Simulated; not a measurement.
Start from AlSb in the zinc blende structure (space group F-43m, No. 216).

```
CELL_PARAMETERS angstrom
      0.00000     3.08862     3.08862
      3.08862     0.00000     3.08862
      3.08862     3.08862     0.00000
ATOMIC_POSITIONS crystal
  Sb 0.75000 0.75000 0.75000
  Al 0.00000 0.00000 0.00000
```

Cartesian axes are those of the cell as printed.

Computed with r2SCAN (plane waves to 500 eV, PAW, spin-orbit coupling left out).

For the base:

```
Property                             Value
---------------------  -------------------
Valence-band top at Γ  0.00, 0.00, 0.00 eV
Band gap                           1.51 eV
```

One thing is altered: tensile biaxial strain of 0.66 % in the plane normal to [001], as in epitaxy on a mismatched substrate; the out-of-plane cell vector and the atoms relax.

Estimate the effect on the valence-band top at Γ, in-plane stress, energy relative to the base, band gap and out-of-plane strain.

The valence-band top at Γ (three highest levels, from the VBM) changes from 0.00, 0.00, 0.00 eV to 0.00, -0.06, -0.06 eV; the mean in-plane stress (compression positive) is -0.6 GPa; the energy grows by 0.7 meV/atom; the band gap drops by 0.093 eV (1.51 eV → 1.41 eV); the out-of-plane strain is -0.62 %.

Spin-orbit coupling, missing from the scalar runs, can matter with Sb. Stability against distortions was not tested.

The program is a quantum-chemistry and plane-wave code.
